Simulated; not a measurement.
## The (115) surface of silicon, 2 pairs of surface atoms bonded, H on all but both atoms of one pair (paired Si at depth 1.1 Å) (bottom of the slab: built like the top, H on every dangling bond, free)

The numbers are results of PBE (plane waves to 420 eV, PAW), not measurements.

Slab: 58 atoms, 15.2 Å thick at the start with caps and adatoms; k 4x3x1, smearing 0.025 eV, dipole-corrected; 8 atoms held, the rest relaxed; no symmetry held; no spin, no spin-orbit, no U. In PBE it is, or lies within 0.01 eV a 1x1 cell of, the lowest of the 2 structures of its composition computed so far; subsurface sites and larger cells were not tried.

```json
{
 "gap_of_the_slab_on_its_k_mesh": "0.73 eV",
 "highest_filled_level_below_the_top_vacuum_level": "4.94 eV",
 "energy_released_by_relaxation": "2.30 eV",
 "cost": "around 27 core-minutes (rough)"
}
```
